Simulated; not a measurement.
MgSe under load (space group I4/mmm), r2SCAN with spin-orbit coupling, rigid bands. Condition of this run: uniaxial stress zz = -1 GPa (compression positive) (the target of the relaxation). Band gap 2.30 eV, N_c = 9.73e18 cm⁻³ and N_v = 2.68e19 cm⁻³ at 300 K, conductivity masses along y (a = (0.00, 2.73, 2.76) Å; b = (2.73, 0.00, 2.76) Å; c = (2.73, 2.73, 0.00) Å) of 0.335 mₑ (electrons) and 1.02 mₑ (holes). Take k_BT = 0.02585 eV.

Q: A film of it is 2 nm thick, with its normal along the direction named. Estimate the confinement energies in an infinite well.

A: ħ²π²/(2m t²) = 0.376 eV·nm²/(m/mₑ × t²) gives 281 meV for electrons and 92.2 meV for holes, so the gap would widen to about 2.67 eV. Finite barriers and nonparabolic bands lower this, and with several valleys or bands the heaviest mass along the normal sets the lowest level, not this average.

Q: What thermal injection velocity √(2k_BT/πm) limits a ballistic channel along the direction named?

A: 9.30e6 cm/s for electrons and 5.33e6 cm/s for holes, a ratio of √(m_h/m_e) = 1.74, for dilute carriers.

Q: What built-in voltage has an abrupt junction with N_A = 1e17 and N_D = 1e17 cm⁻³, all dopants ionised?

A: V_bi = E_g/e − (k_BT/e) ln(N_c N_v/(N_A N_D)) = 2.30 − 0.02585 × 10.17 = 2.04 V, for the computed gap.

Rigid bands with the computed gap; masses take one relaxation time for all states.
